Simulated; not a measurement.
**(Ge)9/(AlAs)5 zinc blende (110) superlattice on Ge (the substrate's cell is 0.3 % off cubic on its mesh, so the two in-plane strains differ)**

A (110) superlattice of 9 layers of Ge and 5 of AlAs (Ge in the diamond structure, AlAs in zinc blende), in-plane lattice that of Ge; the cell holds Ge18Al5As5; the substrate's cell, relaxed on its own mesh, departs from cubic by 0.3 %.

Calculation: PBE (plane waves to 420 eV, PAW). No spin–orbit coupling; PBE gaps are too small against experiment. Its k-point mesh 8×6×1, Fermi–Dirac width 0.01 eV.

The period is 28.49 Å and the in-plane lattice vector is 4.078 Å. The strain of bulk AlAs held on this lattice, in plane and along the normal comes out as +0.66 and +0.39 %, then -0.26 % and the PBE gap of the superlattice over the mesh and listed points off it comes out as 0.05 eV.

```
CELL_PARAMETERS angstrom
      4.07765     0.00000     0.00000
      0.00000     5.75065     0.00000
      0.00000     0.00000    28.49254
ATOMIC_POSITIONS crystal
  Ge 0.00000 0.00109 0.00213
  Ge 0.50000 0.25039 0.99924
  Ge 0.50000 0.48697 0.07224
  Ge 0.00000 0.73714 0.07185
  Ge 0.00000 0.98980 0.14328
  Ge 0.50000 0.23971 0.14384
  Ge 0.50000 0.48974 0.21520
  Ge 0.00000 0.73975 0.21497
  Ge 0.00000 0.98988 0.28662
  Ge 0.50000 0.23986 0.28662
  Ge 0.50000 0.48974 0.35804
  Ge 0.00000 0.73975 0.35827
  Ge 0.00000 0.98980 0.42996
  Ge 0.50000 0.23971 0.42940
  Ge 0.50000 0.48697 0.50101
  Ge 0.00000 0.73714 0.50140
  Ge 0.00000 0.00109 0.57112
  Ge 0.50000 0.25039 0.57401
  Al 0.50000 0.51128 0.64412
  As 0.00000 0.76215 0.64490
  Al 0.00000 0.01874 0.71560
  As 0.50000 0.26676 0.71595
  Al 0.50000 0.51719 0.78662
  As 0.00000 0.76600 0.78662
  Al 0.00000 0.01874 0.85764
  As 0.50000 0.26676 0.85729
  Al 0.50000 0.51128 0.92912
  As 0.00000 0.76215 0.92834
```
